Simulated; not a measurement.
System: interstitial O in polar orthorhombic HfO2 (neutral cell). The step: several atoms move together, O the farthest; the atom moves 1.82 Å along (0.26, -0.05, 0.23) of the unit cell; the moving atom starts with neighbours Hf at 2.08, Hf at 2.12; O at 1.47 Å and ends with Hf at 2.11, Hf at 2.18; O at 1.47 Å. DFT values are from the program (plane-wave PAW, 420 eV unless said) in a cell of 96 host sites, spin-restricted, static, with no finite-size correction. The host's phase is taken as given; its stability against other phases was not computed. The charge state is imposed; whether it is stable for some Fermi level was not computed. Sites that were not tried may lie lower. For the PBE band: the program found a first-order saddle point.

| Level | Forward barrier (eV) | Cost of the band or of the saddle's single point |
|---|---|---|
| PBE, the Γ point alone, band relaxed | 0.90 | about 90 core-minutes (a rough figure) |
| PBE, a 2×2×2 k-point mesh shifted by half a step, same geometries | 0.90 | about 7 core-minutes (a rough figure) |
| r2SCAN at 500 eV, the Γ point alone, same geometries | ? | about 90 core-seconds (a rough figure) |

**Question.** Complete the blanks.

**Answer.** 
- r2SCAN at 500 eV, the Γ point alone, same geometries, Forward barrier (eV): 1.08

The program is a first-principles code.
